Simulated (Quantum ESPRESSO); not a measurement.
**Quick settings and what they miss: MgS (F-43m, 2 atoms in the cell)**

Self-consistent single point.

```yaml
crystal:
  lattice:
    - [0.00000, 2.83312, 2.83312]
    - [2.83312, 0.00000, 2.83312]
    - [2.83312, 2.83312, 0.00000]
  atoms:
    - { symbol: Mg, position: [0.00000, 0.00000, 0.00000] }
    - { symbol: S, position: [0.75000, 0.75000, 0.75000] }
```

Method of the run: PBEsol, PseudoDojo standard norm-conserving (PBESOL) pseudopotentials (plane waves; Quantum ESPRESSO).

Base settings: ecutwfc = 85 Ry; occupations = fixed; potentials = {Mg: Mg.upf, S: S.upf}; K_POINTS = automatic 8 8 8 1 1 1; nbnd = 14; conv_thr = 1e-08 Ry.

Tight run (finer mesh or higher cutoff; not a proven limit): ecutwfc: 85 Ry → 119 Ry; conv_thr: 1e-08 Ry → 7.3e-11 Ry; K_POINTS: automatic 8 8 8 1 1 1 → automatic 11 11 11 1 1 1. It gave top of the valence band (on the code's own zero) 3.02 eV; gap on the k-point mesh 3.40 eV; pressure -0.42 GPa.

Quick runs, as changes from the base:
- A: the base itself
- B: ecutwfc: 85 Ry → 68 Ry; conv_thr: 1e-08 Ry → 7.3e-05 Ry; K_POINTS: automatic 8 8 8 1 1 1 → automatic 6 6 6 1 1 1
- C: ecutwfc: 85 Ry → 68 Ry; conv_thr: 1e-08 Ry → 7.3e-06 Ry; K_POINTS: automatic 8 8 8 1 1 1 → automatic 2 2 2 1 1 1
- D: ecutwfc: 85 Ry → 42 Ry; K_POINTS: automatic 8 8 8 1 1 1 → automatic 4 4 4 1 1 1
- E: ecutwfc: 85 Ry → 51 Ry; occupations: fixed → smearing; nbnd: 14 → default; K_POINTS: automatic 8 8 8 1 1 1 → automatic 3 3 3 1 1 1; smearing: default → mp; degauss: default → 0.019992 Ry
- F: ecutwfc: 85 Ry → 59 Ry; occupations: fixed → smearing; nbnd: 14 → default; K_POINTS: automatic 8 8 8 1 1 1 → automatic 4 4 4 1 1 1; smearing: default → fd; degauss: default → 0.0099958 Ry
- G: tstress: true → default; K_POINTS: automatic 8 8 8 1 1 1 → automatic 2 2 2 1 1 1; input_dft: default → hse; nqx1: default → 2; nqx2: default → 2; nqx3: default → 2 [HSE06, with PseudoDojo standard PBE pseudopotentials in place of the PBEsol ones]

Dashes: time of B, C, D, E, F, under 30 s; energy of G, another energy zero; pressure of G, no comparable value; count of G, another kind of functional, whose work the count does not hold.

Gaps are read on each run's own mesh, which may miss the band edges.

† marks runs with another functional, U, potentials or spin treatment: their distance from the tight run is not a convergence error alone.

The count of work is k-points × plane waves × bands × iterations; it is no time. Core times come from one kind of shared machine and are given to one figure; runs under 30 s give none.

The starting cell comes from a database of computed structures (which also holds hypothetical and non-ambient phases and stackings), without a prior relaxation at this level. The shifted mesh does not hold Γ, so a gap read on it misses any band edge there.

```csv
run,energy less tight (meV/atom),pressure less tight (GPa),gap on the mesh less tight (eV),count of work / tight,core time / tight (rough)
A,0.3,0.00,0.099,0.19,0.2
B,39.6,-3.18,0.251,0.037,–
C,46.9,-3.09,1.591,0.0026,–
D,6054.6,-166.99,0.529,0.0096,–
E,1500.7,-61.34,0.968,0.0066,–
F,331.7,-19.01,0.602,0.016,–
G†,–,–,3.012,–,2
```

Among the runs at the tight run's level, the energy misses run from 0.3 to 6054.6 meV/atom.
